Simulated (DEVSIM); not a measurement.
Device: TiN/Ta2O5/p-Si capacitor, at 400 K.

| layer (left to right) | material | thickness (nm) | Na (cm⁻³) |
|---|---|---|---|
| 1 | Ta2O5 | 13.0 | - |
| 2 | Si | 16000 | 1.3e15 |

Metal gate on the left, work function 4.7 eV. Fixed charge at the semiconductor interface 0 cm⁻² (in units of +e); no interface traps.

This is a model device: material constants are rounded textbook-type values typed into the input, and sizes, dopings and lifetimes were drawn at random. Values at 300 K; Nc and Nv go as T^1.5, mobilities as T to minus their exponent, the gap by Varshni's rule with the affinity fixed.

```
parameter         Ta2O5        Si
----------------  -----  --------
gap (eV)            4.4     1.124
affinity (eV)       3.3      4.05
permittivity         24      11.7
Nc (cm⁻³)             -   2.86e19
Nv (cm⁻³)             -    3.1e19
Varshni α (eV/K)      -  0.000473
Varshni β (K)         -       636
```

Model (solved in DEVSIM): 1D Poisson equation in equilibrium, Boltzmann statistics, complete ionisation; no quantum confinement or tunnelling. Metal contacts follow the ideal Schottky-Mott rule: no Fermi-level pinning, no interface dipoles.

The substrate doping was swept, all else fixed.

| substrate doping (cm^-3) | flat-band voltage (V) | threshold voltage (band bending 2φF) (V) | minimum of the low-frequency capacitance (μF/cm²) |
|---|---|---|---|
| 6.5e13 | 0.02 | 0.19 | 0.00993 |
| 1.3e14 | 0.00 | 0.21 | 0.0120 |
| 2.6e14 | -0.03 | 0.24 | 0.0137 |
| 6.5e14 | -0.06 | 0.27 | 0.0173 |
| 1.3e15 | -0.08 | 0.30 | 0.0219 |
| 2.6e15 | -0.11 | 0.33 | 0.0288 |

From the first row to the last the flat-band voltage goes from 0.02 to -0.11. From the first row to the last the threshold voltage (band bending 2φF) goes from 0.19 to 0.33.
